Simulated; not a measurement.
This concerns the formation energy of WS2 (P6₃/mmc) from the elements. Reaction: 2 S (Fddd) + W (bcc) → WS2 (P6₃/mmc). Negative: the products are lower in energy. The value is per atom of the solid.

WS2 (P6₃/mmc), 6 atoms in the cell; spin state with PBE: run without spin, k-point mesh 12×12×4 on the run's own vectors.
```
CELL_PARAMETERS angstrom
      3.15431     0.00000     0.00000
     -1.57716     2.73171     0.00000
      0.00000     0.00000    12.14570
ATOMIC_POSITIONS crystal
  W  0.33333 0.66667 0.25000
  W  0.66667 0.33333 0.75000
  S  0.33333 0.66667 0.62035
  S  0.66667 0.33333 0.37965
  S  0.66667 0.33333 0.12035
  S  0.33333 0.66667 0.87965
```

S (Fddd), 32 atoms in the cell, k-point mesh 4×4×4 on the run's own vectors. Conventional cell: a = 10.3249 Å, b = 12.6972 Å, c = 24.3792 Å, α = β = γ = 90.00°.

W (bcc, Im-3m), 1 atom in the cell; spin state with PBE: run without spin, k-point mesh 26×26×26 on the run's own vectors. Conventional cell: a = 3.159 Å, b = 3.159 Å, c = 3.159 Å, α = 90.00°, β = 90.00°, γ = 90.00°.

All numbers come from an electronic-structure code, plane waves with PAW, its PAW set soft_1, cutoff 500 eV. The structures are at rest with PBE+D3(BJ); other levels are single points on them. Neutral cells; Fermi-Dirac smearing of at most 0.10 eV in the solids, energies taken to zero width. The lattices are those relaxed with PBE+D3(BJ), so at other levels the solids can be strained, which adds to the spread. Larger cells are relaxed from a start prepared with the learned potential CHGNet, on a coarser mesh till forces fall under 0.03 eV/Å, which some starts already meet. A dispersion term (D3(BJ), or D4 for r2SCAN) was computed beside these levels and is taken off wherever the name lacks it. Nuclei at rest; no vibrational terms. No structure search was made; lower ones may exist. Spin-orbit coupling is left out. No Hubbard U is applied.

### Question
Predict the value from r2SCAN.

### Answer
-0.90 eV/atom, for 2 S (Fddd) + W (bcc) → WS2 (P6₃/mmc).

### Question
What do the other levels give, and how wide is the spread?

### Answer
```tsv
Level	value (eV/atom)	less r2SCAN
r2SCAN+D4	-0.92	-0.02
```

The levels shown span 0.02 eV/atom, from r2SCAN+D4 (-0.92) to r2SCAN (-0.90).
